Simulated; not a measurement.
```yaml
crystal:
  lattice:
    - [3.89453, 0.00000, 0.00000]
    - [0.00000, 3.89453, 0.00000]
    - [0.00000, 0.00000, 33.05765]
  atoms:
    - { symbol: Mg, position: [0.00000, 0.00000, 0.99981] }
    - { symbol: Se, position: [0.50000, 0.50000, 0.00101] }
    - { symbol: Mg, position: [0.50000, 0.50000, 0.08437] }
    - { symbol: Se, position: [0.00000, 0.00000, 0.08382] }
    - { symbol: Mg, position: [0.00000, 0.00000, 0.16712] }
    - { symbol: Se, position: [0.50000, 0.50000, 0.16743] }
    - { symbol: Mg, position: [0.50000, 0.50000, 0.25083] }
    - { symbol: Se, position: [0.00000, 0.00000, 0.25053] }
    - { symbol: Mg, position: [0.00000, 0.00000, 0.33359] }
    - { symbol: Se, position: [0.50000, 0.50000, 0.33414] }
    - { symbol: Mg, position: [0.50000, 0.50000, 0.41815] }
    - { symbol: Se, position: [0.00000, 0.00000, 0.41694] }
    - { symbol: Sc, position: [0.00000, 0.00000, 0.50238] }
    - { symbol: As, position: [0.50000, 0.50000, 0.50132] }
    - { symbol: Sc, position: [0.50000, 0.50000, 0.58460] }
    - { symbol: As, position: [0.00000, 0.00000, 0.58473] }
    - { symbol: Sc, position: [0.00000, 0.00000, 0.66765] }
    - { symbol: As, position: [0.50000, 0.50000, 0.66746] }
    - { symbol: Sc, position: [0.50000, 0.50000, 0.75030] }
    - { symbol: As, position: [0.00000, 0.00000, 0.75050] }
    - { symbol: Sc, position: [0.00000, 0.00000, 0.83335] }
    - { symbol: As, position: [0.50000, 0.50000, 0.83323] }
    - { symbol: Sc, position: [0.50000, 0.50000, 0.91558] }
    - { symbol: As, position: [0.00000, 0.00000, 0.91664] }
```

Level of theory: PBE (plane waves to 420 eV, PAW). No spin–orbit coupling. Its k-point mesh 10×10×1, Fermi–Dirac width 0.05 eV.

This cell holds two materials in layers. Name them, and give its gap.

A (001) superlattice of 6 layers of MgSe and 6 of ScAs (both in the rock salt type), in-plane lattice that of MgSe; the cell holds Mg6Se6Sc6As6.
- strain of bulk ScAs held on this lattice, in plane and along the normal: +0.44 %, then -0.19 %
- PBE gap of the superlattice by band count: none or nearly none, so that it is metallic at this level
